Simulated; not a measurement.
Given:

```xyz
2
Lattice="0.0361 2.7185 2.7185 2.7185 0.0361 2.7185 2.7185 2.7185 0.0361" Properties=species:S:1:pos:R:3 pbc="T T T"
Ga     0.0053     0.0053     0.0053
P      1.3630     1.3630     1.3630
```

Calculation: PBE with spin-orbit coupling, rigid bands (plane waves, PAW). Condition of this run: biaxial stress in (111) of 2.8 GPa (compression positive) (the target of the relaxation). Cell: cell and atoms relaxed with PBEsol, then loaded as said.

Task: What conductivity effective mass (n e² τ/σ, with the diagonal element of σ along x, y or z) do dilute electrons have at 300 K?

Result: 0.36 mₑ, the same for x, y and z. The stress makes the mass anisotropic: electrons are lighter along [111] than in the (111) plane.

Task: Predict the same mass for dilute holes at 300 K, and say whether they are heavier along [111] or in the (111) plane.

Result: 0.43 mₑ for x, y and z. Holes are much heavier along [111] than in the (111) plane.

Task: And the band gap?

Result: 1.44 eV at this level; semilocal functionals usually fall short of the measured gap.

Rigid bands, one relaxation time for all states, no polarons. Geometry: cell and atoms relaxed with PBEsol.
